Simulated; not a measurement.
The starting structures come from a database of crystals and need not be the phases stable at ambient conditions.

 Where the default PAW files enter, the runs use the earlier of the program's two default sets.

Input:

```yaml
crystal:
  lattice:
    - [3.99359, 0.00000, 0.00000]
    - [0.00000, 6.58611, 0.00000]
    - [1.99680, 0.00000, 3.45855]
  atoms:
    - { symbol: Ga, position: [0.33333, 0.00002, 0.33333] }
    - { symbol: Ga, position: [0.66667, 0.50002, 0.66667] }
    - { symbol: As, position: [0.33333, 0.62598, 0.33333] }
    - { symbol: As, position: [0.66667, 0.12598, 0.66667] }
```

Space group of this cell: P6_3mc, wurtzite. The cell is taken as given.

The numbers are results of r2SCAN (plane waves, PAW), not measurements.

The current runs along the normal of the first two printed vectors; no spin-orbit coupling. Scaled by the factor s: all lengths (ions clamped). The meshes follow the cell: 10×6×10 and 8×6 across at s = 0.98, 10×6×10 and 8×6 across at s = 1.00, 8×6×8 and 8×6 across at s = 1.02.

```csv
s,mean pressure (GPa),slowest mid-gap decay constant κ (1/Å)
0.98,5.0,?
1.00,0.0,0.058
1.02,-3.8,0.032
```

Q: Take the slope of the slowest mid-gap decay constant κ against ln s from the two given rows, extrapolate to s = 0.98, and say what the run there gives.

A: Slope = (0.032 − 0.058) / ln 1.02 = -1.31 1/Å. The line gives 0.058 + (-1.31) × ln 0.98 = 0.085 1/Å. The run gives 0.084 1/Å, 0.001 1/Å under the line, 2 % of the predicted step.
